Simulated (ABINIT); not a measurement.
# Worked example: self-consistent single point of NaAsF6 (Fm-3m, 8 atoms in the cell) in ABINIT

Method of the run: PBEsol, norm-conserving pseudopotentials (PseudoDojo nc-sr-04 PBEsol standard) (plane waves; ABINIT).

The input file:

```
# NaAsF6, PseudoDojo nc-sr-04 PBEsol standard
pp_dirpath "./"
pseudos "Na.upf, As.upf, F.upf"
acell 10.5988352831 10.5988352831 10.5988352831
rprim
        -0.0000000000    0.7071067812    0.7071067812
         0.7071067812    0.0000000000    0.7071067812
         0.7071067812    0.7071067812   -0.0000000000
natom 8
ntypat 3
znucl 11 33 9
typat 1 2 3 3 3 3 3 3
xred
         0.5000000000    0.5000000000    0.5000000000
         0.0000000000    0.0000000000    0.0000000000
         0.7816300000    0.7816300000    0.2183700000
         0.2183700000    0.2183700000    0.7816300000
         0.2183700000    0.7816300000    0.7816300000
         0.7816300000    0.2183700000    0.2183700000
         0.7816300000    0.2183700000    0.7816300000
         0.2183700000    0.7816300000    0.2183700000
ecut 88 Ry
ixc -116133
occopt 1
nband 35
kptopt 1
ngkpt 4 4 4
nshiftk 1
shiftk 0 0 0
nstep 100
tolvrs 1.0e-10
prtwf 0
prtden 0
```

Output (repeated stretches shortened):

```
 Symmetries : space group Fm -3 m (#225); Bravais cF (face-center cubic)

 -outvars: echo values of preprocessed input variables --------
            acell      1.0598835283E+01  1.0598835283E+01  1.0598835283E+01 Bohr
             ecut      4.40000000E+01 Hartree
              ixc     -116133
         kptrlatt        4    0    0      0    4    0      0    0    4
          kptrlen      4.23953411E+01
            natom           8
            nband          35
            ngfft          64      64      64
             nkpt           8
            nstep         100
             nsym          48
           ntypat           3
            rprim     -0.0000000000E+00  7.0710678120E-01  7.0710678120E-01
                       7.0710678120E-01  0.0000000000E+00  7.0710678120E-01
                       7.0710678120E-01  7.0710678120E-01 -0.0000000000E+00
          spgroup         225
           tolvrs      1.00000000E-10
            typat      1  2  3  3  3  3  3  3
             xred      5.0000000000E-01  5.0000000000E-01  5.0000000000E-01
                       0.0000000000E+00  0.0000000000E+00  0.0000000000E+00
                       7.8163000000E-01  7.8163000000E-01  2.1837000000E-01
                       2.1837000000E-01  2.1837000000E-01  7.8163000000E-01
                       2.1837000000E-01  7.8163000000E-01  7.8163000000E-01
                       7.8163000000E-01  2.1837000000E-01  2.1837000000E-01
                       7.8163000000E-01  2.1837000000E-01  7.8163000000E-01
                       2.1837000000E-01  7.8163000000E-01  2.1837000000E-01
            znucl       11.00000   33.00000    9.00000

== DATASET  1 ==================================================================

 Real(R)+Recip(G) space primitive vectors, cartesian coordinates (Bohr,Bohr^-1):
 R(1)=  0.0000000  7.4945083  7.4945083  G(1)= -0.0667155  0.0667155  0.0667155
 R(2)=  7.4945083  0.0000000  7.4945083  G(2)=  0.0667155 -0.0667155  0.0667155
 R(3)=  7.4945083  7.4945083  0.0000000  G(3)=  0.0667155  0.0667155 -0.0667155
 Unit cell volume ucvol=  8.4189791E+02 bohr^3
 Angles (23,13,12)=  6.00000000E+01  6.00000000E+01  6.00000000E+01 degrees

 getcut: wavevector=  0.0000  0.0000  0.0000  ngfft=  64  64  64
         ecut(hartree)=     44.000   => boxcut(ratio)=   2.02223

12 -116133 1 -1 2016                          pspcod,pspxc,lmax,lloc,mmax
     nproj     2     2     0

12 -116133 2 -1 1342                          pspcod,pspxc,lmax,lloc,mmax
     nproj     2     2     2

12 -116133 2 -1 832                           pspcod,pspxc,lmax,lloc,mmax
     nproj     2     2     1

   4.45564738E+03                                ecore*ucvol(ha*bohr**3)

_setup2: Arith. and geom. avg. npw (full set) are   11741.453   11741.447

--- !BeginCycle
solver: {iscf: 7, nstep: 100, nline: 4, wfoptalg: 0, }
tolerances: {tolvrs: 1.00E-10, }
...

     iter   Etot(hartree)      deltaE(h)  residm     vres2
 ETOT  1  -294.25061273827    -2.943E+02 1.349E+00 4.390E+03
 ETOT  2  -298.98777929581    -4.737E+00 1.702E-02 1.677E+03
 ETOT  3  -299.09452018559    -1.067E-01 8.369E-03 2.218E+02
 ETOT  4  -299.10523125351    -1.071E-02 2.138E-03 1.555E+01
 ETOT  5  -299.10642817390    -1.197E-03 5.502E-04 1.817E+00
 ETOT  6  -299.10666863828    -2.405E-04 1.477E-04 4.497E-01
   [... 3 lines left out ...]
 ETOT 10  -299.10672766480    -1.323E-09 1.748E-06 5.358E-06
 ETOT 11  -299.10672766496    -1.600E-10 1.035E-06 1.628E-07
 ETOT 12  -299.10672766497    -2.785E-12 2.318E-07 1.115E-08
 ETOT 13  -299.10672766492     4.667E-11 1.273E-07 2.684E-10
 ETOT 14  -299.10672766494    -2.149E-11 3.141E-08 1.723E-11

 At SCF step   14       vres2   =  1.72E-11 < tolvrs=  1.00E-10 =>converged.

 Cartesian components of stress tensor (hartree/bohr^3)
  sigma(1 1)= -9.31389275E-05  sigma(3 2)=  0.00000000E+00
  sigma(2 2)= -9.31389275E-05  sigma(3 1)=  0.00000000E+00
  sigma(3 3)= -9.31389275E-05  sigma(2 1)=  0.00000000E+00

 ----iterations are completed or convergence reached----

 reduced coordinates (array xred) for    8 atoms
       0.500000000000      0.500000000000      0.500000000000
       0.000000000000      0.000000000000      0.000000000000
       0.781630000000      0.781630000000      0.218370000000
       0.218370000000      0.218370000000      0.781630000000
       0.218370000000      0.781630000000      0.781630000000
       0.781630000000      0.218370000000      0.218370000000
       0.781630000000      0.218370000000      0.781630000000
       0.218370000000      0.781630000000      0.218370000000
 cartesian forces (eV/Angstrom) at end:
    1      0.00000000000000    -0.00000000000000    -0.00000000000000
    2      0.00000000000000    -0.00000000000000    -0.00000000000000
    3      0.00000000000000    -0.00000000000000    -0.28270025950532
    4      0.00000000000000     0.00000000000000     0.28270025950532
    5     -0.28270025950532    -0.00000000000000    -0.00000000000000
    6      0.28270025950532    -0.00000000000000    -0.00000000000000
    7      0.00000000000000    -0.28270025950532    -0.00000000000000
    8      0.00000000000000     0.28270025950532    -0.00000000000000
 frms,max,avg= 1.4135013E-01 2.8270026E-01   0.000E+00  0.000E+00  0.000E+00 e/A
 length scales= 10.598835283100 10.598835283100 10.598835283100 bohr
              =  5.608662069416  5.608662069416  5.608662069416 angstroms
 Fermi (or HOMO) energy (hartree) =  -0.13198   Average Vxc (hartree)=  -0.29515
 Eigenvalues (hartree) for nkpt=   8  k points:
 kpt#   1, nband= 35, wtk=  0.01563, kpt=  0.0000  0.0000  0.0000 (reduced coord)
  -1.83412   -1.42330   -1.42330   -1.41731   -1.41731   -1.41731   -0.95472   -0.89445
  -0.89445   -0.89445   -0.86013   -0.86013   -0.80756   -0.80756   -0.80756   -0.44945
  -0.30718   -0.30718   -0.30718   -0.22216   -0.22216   -0.22216   -0.20476   -0.20476
  -0.16492   -0.16492   -0.16492   -0.16124   -0.16124   -0.16124   -0.13198   -0.13198
  -0.13198    0.07466    0.22278
 prteigrs : prtvol=0 or 1, do not print more k-points.

--- !EnergyTerms
comment             : Components of total free energy in Hartree
kinetic             :  2.02210364968837E+02
hartree             :  1.36034024461960E+02
xc                  : -6.29723672890643E+01
Ewald energy        : -1.26137425431307E+02
psp_core            :  5.29238442150780E+00
local_psp           : -3.69670268654350E+02
non_local_psp       : -8.38634401425247E+01
total_energy        : -2.99106727664941E+02
total_energy_eV     : -8.13910798159920E+03
band_energy         : -4.11236451590468E+01
...

-Cartesian components of stress tensor (GPa)         [Pressure=  2.7402E+00 GPa]
- sigma(1 1)= -2.74024139E+00  sigma(3 2)=  0.00000000E+00
- sigma(2 2)= -2.74024139E+00  sigma(3 1)=  0.00000000E+00
- sigma(3 3)= -2.74024139E+00  sigma(2 1)=  0.00000000E+00

 Calculation completed.
```

The run converged in 14 iterations.

The starting cell comes from a database of computed structures (which also holds hypothetical and non-ambient phases and stackings), without a prior relaxation at this level. Its lattice was rescaled by a random factor within 2.5 % of one.

Cost on one core of a shared machine: roughly 5 min.
